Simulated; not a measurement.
Starting structure for a constructed model of the (111) surface of fcc Ni, ferromagnetic, a pseudomorphic layer of Mn in the host's stacking (bottom of the slab: a bare face, its two planes held).

```xyz
7
Lattice="2.4886 0.0000 0.0000 -1.2443 2.1552 0.0000 0.0000 0.0000 29.0000" Properties=species:S:1:pos:R:3 pbc="T T T"
Ni     0.0000     1.4368     8.2478
Ni     1.2443     0.7184    10.2797
Ni     0.0000     0.0000    12.3116
Ni     0.0000     1.4368    14.3435
Ni     1.2443     0.7184    16.3755
Ni     0.0000     0.0000    18.4074
Mn     0.0000     1.4368    20.7522
```

Level of theory: PBE (plane waves to 420 eV, PAW).

Set-up: 7 atoms, 12.5 Å thick at the start; mesh 17x17x1; 0.1 eV smearing; dipole correction on; 2 atoms held, the rest relaxed; symmetry of the start imposed; spin-polarised, with the Mn moment started parallel to those of Ni (the 1x1 cell rules out antiferromagnetic order within the Mn layer), no spin-orbit, no U. Held atoms (counted from 1): 1, 2.

Q: Which atoms move most when this structure relaxes, how far, and what energy is gained?

A: the energy falls by 0.13 eV. The run ends with a moment of 6.5 μB a cell, Mn still parallel to Ni. In PBE it is, or lies within 0.01 eV a 1x1 cell of, the lowest of the 2 structures of its composition computed so far; larger cells were not tried. Moves over a fifth of the largest (Å, atoms counted from 1):

```csv
atom,Δx,Δy,Δz
Mn7,0.00,0.00,-0.25
```

Path of the relaxation:

```csv
step,E − E_final (eV),largest force component (eV/Å)
1,0.129,0.826
2,0.010,0.335
3,0.001,0.067
4,0.000,0.007
```
